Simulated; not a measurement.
The starting structures come from a database of crystals and need not be the phases stable at ambient conditions.

 Where the default PAW files enter, the runs use the earlier of the program's two default sets.

The decay constant κ of evanescent states in the gap governs leakage through a thin film.

Here is the system:

```yaml
crystal:
  lattice:
    - [3.94449, 0.00000, 0.00000]
    - [0.00000, 5.32500, 0.00000]
    - [0.00000, 0.00000, 5.32500]
  atoms:
    - { symbol: W, position: [0.06518, 0.00000, 0.50000] }
    - { symbol: W, position: [0.93482, 0.50000, 0.00000] }
    - { symbol: O, position: [0.51082, 0.00000, 0.50000] }
    - { symbol: O, position: [0.48918, 0.50000, 0.00000] }
    - { symbol: O, position: [0.00000, 0.25000, 0.25000] }
    - { symbol: O, position: [0.00000, 0.75000, 0.25000] }
    - { symbol: O, position: [0.00000, 0.75000, 0.75000] }
    - { symbol: O, position: [0.00000, 0.25000, 0.75000] }
```

Space group of this cell: P4/nmm. The cell is taken as given; by LDA its mean pressure is -6.1 GPa.

Transport runs along the normal of the first two printed cell vectors, the (100) plane of the conventional cell.

The gap is the functional's own, uncorrected, and κ follows it; spin-orbit coupling is left out. Mid-gap values are interpolated between the computed energies.

Give the band gap and the smallest decay constant κ at mid-gap that LDA run with an electronic-structure code yields.

Gap 0.52 eV on a 8×6×6 mesh; κ = 0.095 1/Å, at the zone centre.
